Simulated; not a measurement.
A computed series for BeO: point defects

Take a 32-atom supercell of BeO in the wurtzite structure (space group P6_3mc, No. 186; a = 2.693 Å, c = 4.373 Å) at its relaxed geometry as the base.

One neutral defect a cell, atoms relaxed at fixed cell.

All numbers come from PBEsol (PAW, no spin-orbit coupling).

```tsv
change	gap of the supercell	pressure	largest displacement of a host atom from its site in the perfect cell	total moment of the cell
perfect supercell	7.51 eV	0.0 GPa	–	–
V on a Be site	0.24 eV	11.1 GPa	0.45 Å	3.0 μB
Li interstitial (started 1.57 Å from the nearest host atom)	0.44 eV	8.3 GPa	0.19 Å	1.0 μB
Ba on a Be site	5.40 eV	25.7 GPa	0.68 Å	0.0 μB
```

Other magnetic orders, which the real material may have, were not ruled out. In so small a cell the defect repeats every few ångströms: this is an ordered compound, not a dilute defect. The large cells' gaps come from a few k-points of a folded zone and are upper bounds. Seeded moments were not kept for Ba on a Be site. A gap here joins edges of opposite spin (a spin-flip gap).
